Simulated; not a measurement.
## Pressure series in Bi2Se3

Base system: Bi2Se3 in the Bi2Te3 type structure (space group R-3m, No. 166; a = 4.1446 Å, c = 29.2658 Å (hexagonal axes)).

Cell and atoms are relaxed at each pressure.

The values are results of Kohn–Sham DFT with the r2SCAN+rVV10 functional, run with PAW and 500 eV plane waves, spin-orbit coupling left out, not measurements.

```json
[
 {"change": "base", "width of the top valence band": "1.22 eV", "band gap": "0.60 eV", "lattice parameter a": "4.145 Å"},
 {"change": "pressure 0.3 GPa", "width of the top valence band": "1.26 eV", "band gap": "(withheld)", "lattice parameter a": "4.137 Å"},
 {"change": "pressure 0.7 GPa", "width of the top valence band": "1.32 eV", "band gap": "0.52 eV", "lattice parameter a": "4.130 Å"},
 {"change": "pressure 1.5 GPa", "width of the top valence band": "1.45 eV", "band gap": "0.45 eV", "lattice parameter a": "4.114 Å"},
 {"change": "pressure 3 GPa", "width of the top valence band": "1.61 eV", "band gap": "0.36 eV", "lattice parameter a": "4.086 Å"},
 {"change": "pressure 5 GPa", "width of the top valence band": "1.84 eV", "band gap": "0.29 eV", "lattice parameter a": "4.052 Å"},
 {"change": "pressure 7.5 GPa", "width of the top valence band": "(withheld)", "band gap": "0.22 eV", "lattice parameter a": "4.012 Å"},
 {"change": "pressure 10 GPa", "width of the top valence band": "2.34 eV", "band gap": "0.17 eV", "lattice parameter a": "3.975 Å"}
]
```

Question: Complete the table.

Answer: 
- pressure 0.3 GPa, band gap: 0.56 eV
- pressure 7.5 GPa, width of the top valence band: 2.07 eV

With Bi present, leaving out spin-orbit coupling can change the band edges. Load acts through the strain it causes; cell and atoms are relaxed under it. Stability against distortions was not tested. No other phases were tried under pressure. The zero or small gap of Bi2Se3 under pressure 5 GPa, Bi2Se3 under pressure 7.5 GPa and Bi2Se3 under pressure 10 GPa can change with the level of theory.
